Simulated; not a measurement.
Hf3N4: response to strain

The parent structure is Hf3N4 (space group I-43d, No. 220; a = 6.651 Å). Axes: x, y, z lie along the cube axes.

Strains are applied to the cell and any free atomic positions relax.

All numbers come from PBEsol (plane waves to 420 eV, PAW, spin-orbit coupling left out).

Candidates:
(a) tensor shear ε_xy = +1.88 %
(b) strain tensor (xx, yy, zz, yz, xz, xy) = (+0.59, −1.61, −0.82, −1.28, −0.06, +1.00) %
(c) isotropic strain −3.08 %
(d) uniaxial strain ε_xx = +1.44 %

Notes on the quantities. energy relative to the base: free energy F.

Question: Order them by energy relative to the base, lowest first.

Answer: (d) uniaxial strain ε_xx = +1.44 % (+3.0 meV/atom), (a) tensor shear ε_xy = +1.88 % (+6.6 meV/atom), (b) strain tensor (xx, yy, zz, yz, xz, xy) = (+0.59, −1.61, −0.82, −1.28, −0.06, +1.00) % (+12 meV/atom), (c) isotropic strain −3.08 % (+82 meV/atom)

No phonon test of stability was made.

The program is an electronic-structure code.
